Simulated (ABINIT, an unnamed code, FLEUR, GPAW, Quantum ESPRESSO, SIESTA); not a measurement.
# Code comparison for TiN (Fm-3m, 2 atoms in the cell)

Self-consistent single point, at a second geometry (lattice scaled by 0.98). First geometry:

```
TiN
1.0
    0.00000     2.12000     2.12000
    2.12000     0.00000     2.12000
    2.12000     2.12000     0.00000
Ti N
1 1
Direct
  0.00000   0.00000   0.00000
  0.50000   0.50000   0.50000
```

Shared settings, as the unnamed code writes them: kpoints.mp_grid.grid = 18 18 18; scf.occupations.method = fermi_dirac; scf.occupations.width = 0.0073 Ry. Potentials and cutoffs stand in the table.

| code | model | ΔF from the first geometry (meV/atom) | pressure (GPa) | cutoff |
|---|---|---|---|---|
| FLEUR | PBE, all-electron FLAPW (FLEUR), scalar-relativistic valence | 39.0 | – | Kmax 4.5 1/bohr |
| Quantum ESPRESSO | PBE, SSSP 1.1.2 precision (PBE) pseudopotentials | 36.6 | 20.33 | 75 Ry |
| GPAW | PBE, GPAW PAW datasets PBE (gpaw-data 1.0.1) | 43.5 | – | 900 eV |
| SIESTA | GGA PBE, numerical atomic orbitals DZP, PseudoDojo PBE standard norm-conserving potentials (rewritten from UPF to PSML) | 43.0 | 22.47 | grid 400 Ry |
| unnamed code | PBE, default PAW files | 37.6 | 20.47 | default |
| ABINIT | PBE, PAW (JTH v2.0 PBE PAW) | 40.1 | 21.63 | 30 Ha |

A dash marks a value that a program does not give, or that is left out as unsure.

On the unnamed code's run: spin polarisation is off; with an odd number of electrons in the cell that forces a metal, and a magnetic state may lie lower.

The spread over the programs that give each value: ΔF from the first geometry within 6.9 meV/atom; pressure within 2.14 GPa.

SIESTA uses small atom-centred bases, whose incompleteness enters pressures, forces and empty levels differently from a plane-wave cutoff. FLEUR treats all electrons, but the usual bases taken here (sphere radii, linearisation, local orbitals, empty states) were not tested for convergence, so the values are no reference for the others. The unnamed code's pressure is given at a fixed set of plane waves, as the other plane-wave codes print theirs; with its correction for the finite basis it is 20.97 GPa (the shift of 0.50 GPa shows how far the cutoff is from converged). The pressure of GPAW is left out: its cutoff lies under the one at which its stress was checked. In the pressure, SIESTA (by 2.00) and ABINIT (by 1.16) lie more than 1 GPa from the median of the plane-wave programs.

The starting cell has typed, rounded lattice constants, without a prior relaxation at this level. For this run, on top of that: lattice scaled by 0.98.

Left out of this page: Elk (not drawn, or without a comparable value).

Keys are those of the unnamed code.
